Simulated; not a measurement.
The (111) surface of silicon, Ge on the surface atoms and those under them, no caps (bottom of the slab: built like the top, H on every dangling bond, free)

The numbers are results of PBE (plane waves to 420 eV, PAW), not measurements.

Set-up: 9 atoms, 11.7 Å thick at the start with caps and adatoms (thin: gaps and levels are the slab's own); mesh 9x9x1; 0.025 eV smearing; dipole correction on; 2 atoms held, the rest relaxed; symmetry of the start imposed; spin-polarised, ending with about 0.8 μB a cell, a value that depends on the mesh; orders that need a larger cell were not tried, no spin-orbit, no U. The slab shows no gap on its mesh. It is one candidate, not shown to be the stable structure of the face.

```yaml
work_function_of_the_top_face: 4.81 eV
energy_released_by_relaxation: 0.093 eV
cost: about 3 core-minutes (a rough figure)
```
